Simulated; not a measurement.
Base system: TiS2 in the CdI2 type structure (space group P-3m1, No. 164; a = 3.298 Å, c = 5.340 Å; layered, stacked along the Cartesian z axis).

The values are results of DFT with PBEsol-D3(BJ), PAW potentials and a 420 eV plane-wave cutoff, no spin-orbit coupling, not measurements.

For the base:

- c/a ratio: 1.619
- Volume per atom: 16.77 Å³

Perturbation: cell and atoms relaxed at a pressure of 22.5 GPa.

Task: What happens to the c/a ratio?

Result: The c/a ratio hardly moves (1.619 against 1.618).

Task: Predict the new volume per atom.

Result: The volume per atom shrinks by 3.29 Å³ to 13.48 Å³.

Load acts through the strain it causes; cell and atoms are relaxed under it. No phonon test of stability was made. Competing high-pressure phases were not computed. All final runs are without spin polarisation.
